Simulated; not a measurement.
A self-consistent single point of Al2FeS4 (R3m, 7 atoms in the cell) with the unnamed code.

Level of theory: PBEsol, PAW files made with PBE (plane waves; the unnamed code).

```xyz
7
Lattice="1.7963 1.0371 12.3213 -1.7963 1.0371 12.3213 0.0000 -2.0741 12.3213" Properties=species:S:1:pos:R:3 pbc="T T T"
Al     0.0000     0.0000    11.0219
Al     0.0000     0.0000    19.6967
Fe     0.0000     0.0000     2.2559
S      0.0000     0.0000    36.8400
S      0.0000     0.0000     6.4121
S      0.0000     0.0000    15.4233
S      0.0000     0.0000    21.9323
```
Moments meant for the start (each program seeds them in its own way; μB, in the order of the atoms Al Al Fe S S S S): 0.0 0.0 4.0 0.0 0.0 0.0 0.0.

Reference input (self-consistent single point, DFT, PBEsol, plane waves, PAW files made with PBE): kpoints.mp_grid.grid = 7 7 7; hamiltonian.xc = pbesol; hamiltonian.pseudopotentials = {kind: paw} (the program's default PAW files); magnetization.spin_polarized = true; scf.occupations.method = gaussian; scf.occupations.width = 0.1 eV. This run's input differs from it in these lines:

Unnamed-code input:
```diff
@@ -15,3 +15,3 @@
 kpoints:
-  mp_grid: { grid: [7, 7, 7] }
+  mp_grid: { grid: [12, 12, 12] }
 hamiltonian:
```

Output (repeated stretches shortened):

```
SCF iter   1: F=—  HF=-9042.851360 eV  |F-HF|=—  |Δ(HF+E_count)|=         —  Δρ=3.59e-2 (↑1.86e-2 ↓3.59e-2)  dr2=4.90e0  dr2_m=2.85e-1  M=3.595 μB ∫|m|=3.603 μB  β_m=0.30  ethr=3.10e-3  ⟨swp⟩=8.1  Hψ=65286  notcnv=0
Mixer restart at iter 1: flushing history
all-band conjugate gradients solve this SCF's bands
preconditioner: auto → Kerker (q_TF=auto, 2.273 Å⁻¹)
spin=Collinear: Kerker preconditioning applied to the charge; magnetization (m = ρ↑ − ρ↓) channel mixes plain (no charge-response kernel on spin).
   [... lines left out ...]
SCF iter  17: F=—  HF=-9042.854715 eV  |F-HF|=—  |Δ(HF+E_count)|=   2.73e-8  Δρ=3.43e-6 (↑3.43e-6 ↓1.83e-6)  dr2=2.62e-8  dr2_m=7.82e-9  M=3.245 μB ∫|m|=3.271 μB  β_m=0.95  ethr=6.33e-10  ⟨swp⟩=2.2  Hψ=16487  notcnv=0  defer=1053
SCF iter  18: F=-9042.854715 eV  HF=-9042.854715 eV  |F-HF|=4.56e-8  |Δ(HF+E_count)|=   6.41e-9  Δρ=4.28e-6 (↑9.97e-7 ↓4.28e-6)  dr2=4.67e-8  dr2_m=4.16e-9  M=3.245 μB ∫|m|=3.271 μB  ethr=5.70e-11  ⟨swp⟩=11.9  Hψ=66336  notcnv=0
SCF 1 converged in 18 iterations: F = -9042.854715 eV  dr2 = 4.67e-8
Magnetization: 3.2450 μB (24.6225 up, 21.3775 down)
Absolute magnetization: 3.2706 μB (∫|ρ↑−ρ↓|, with the PAW one-centre terms)
Spin contamination: 0.0761 ħ² per cell (⟨S²⟩ above its minimum at these occupations)
Per-site moments (μB) at R_I (Å): [(-0.0006075351377409724, 0.9834252653477296), (0.003744248998322179, 0.922176350171999), (2.7043979982367987, 0.9240276950807225), (0.029694044582691363, 0.9816878299127643), (0.0033092665429240472, [...]
Free energy (F): -9042.854715 eV
Internal energy: -9042.825957 eV  (E = F + TS)
E sigma→0 (E₀):  -9042.840336 eV
Entropy (-TS):   -0.028758 eV (-4.108 meV/atom)
Fermi energy:    7.369036 eV
--- Forces (eV/Å), atoms counted from 1 ---
  atom   1  Al     0.00000000    -0.00000000    -0.08439049
   [... lines left out ...]
  atom   7  S      0.00000000     0.00000000     0.05791545
--- Stress (GPa, compression-positive) ---
       -2.663984       0.000000       0.000000
        0.000000      -2.663984       0.000000
        0.000000       0.000000      -2.233525
  P = ⅓ Tr σ = -2.5205 GPa (-25.205 kbar)
  The stress holds the Pulay correction. Without it, at fixed plane waves, as pw.x and ABINIT print it: P = -2.5551 GPa
```

The run converged in 18 iterations. Against the reference run the free energy rises by 1.3 meV/atom, the pressure goes from -2.91 to -2.52 GPa, the largest force goes from 0.350 to 0.245 eV/Å and the size of the net moment hardly changes (0.44 to 0.46 μB/atom).

The starting cell comes from a database of computed structures (which also holds hypothetical and non-ambient phases and stackings), without a prior relaxation at this level. Its lattice was rescaled by a random factor within 2.5 % of one. With one magnetic atom in the cell only a parallel order is possible. The unnamed code's pressure includes its estimate of the finite-basis (Pulay) stress.

Cost on one core of a shared machine: roughly 3 min.
